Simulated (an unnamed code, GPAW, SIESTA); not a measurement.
**Code comparison for VCu₃O₄ (I-42m, 8 atoms in the cell)**

Self-consistent single point.

```xyz
8
Lattice="-2.3124 2.3124 4.5518 2.3124 -2.3124 4.5518 2.3124 2.3124 -4.5518" Properties=species:S:1:pos:R:3 pbc="T T T"
V      0.0000     0.0000     0.0000
Cu     2.3124     0.0000     2.2759
Cu     0.0000     2.3124     2.2759
Cu     0.0000     0.0000     4.5518
O      1.2669    -1.2669     3.5097
O      1.0455     1.0455     1.0421
O     -1.2669     1.2669     3.5097
O      1.2669     1.2669     5.5938
```

Shared settings, as the unnamed code writes them: kpoints.mp_grid.grid = 5 5 5; scf.occupations.method = gaussian; scf.occupations.width = 0.136 eV. Potentials and cutoffs stand in the table.

```
code                                                                                                                         model  pressure (GPa)  largest force (eV/Å)       cutoff
------  --------------------------------------------------------------------------------------------------------------------------  --------------  --------------------  -----------
SIESTA  LDA PW92+U, numerical atomic orbitals DZP, PseudoDojo LDA standard norm-conserving potentials (rewritten from UPF to PSML)          -16.60                 0.474  grid 350 Ry
unnamed                                                                                      LDA (PW92)+U, PAW files made with PBE          -16.60                 0.794       420 eV
GPAW                                                               LDA (Perdew-Wang 92)+U, GPAW PAW datasets LDA (gpaw-data 1.0.1)               –                 0.790       900 eV
```

Hubbard term: [{species: V, l: d, u_eff: 3.0}] eV.

A dash marks a value that a program does not give, or that is left out as unsure.

On the unnamed code's run: spin polarisation is off, so a magnetic state, if there is one, cannot be reached. The U value is a test value, and with U on an open shell several self-consistent states can exist.

The spread over the programs that give each value: pressure within 0.00 GPa (a chance match of two unconverged basis sets: with the unnamed code's finite-basis correction the two differ by 0.53 GPa); largest force within 0.320 eV/Å.

SIESTA uses small atom-centred bases, whose incompleteness enters pressures, forces and empty levels differently from a plane-wave cutoff. The unnamed code's pressure is given at a fixed set of plane waves, as the other plane-wave codes print theirs; with its correction for the finite basis it is -16.07 GPa (the shift of 0.53 GPa shows how far the cutoff is from converged). The pressure of GPAW is left out: its cutoff lies under the one at which its stress was checked. The same U acts on different projectors in each program, which moves gaps, moments and pressures. In the force vectors, SIESTA (by 0.321) lies more than 0.08 eV/Å from the median of the plane-wave programs.

The starting cell comes from a database of computed structures (which also holds hypothetical and non-ambient phases and stackings), without a prior relaxation at this level. Its lattice was rescaled by a random factor within 2.5 % of one.

Keys are those of the unnamed code.
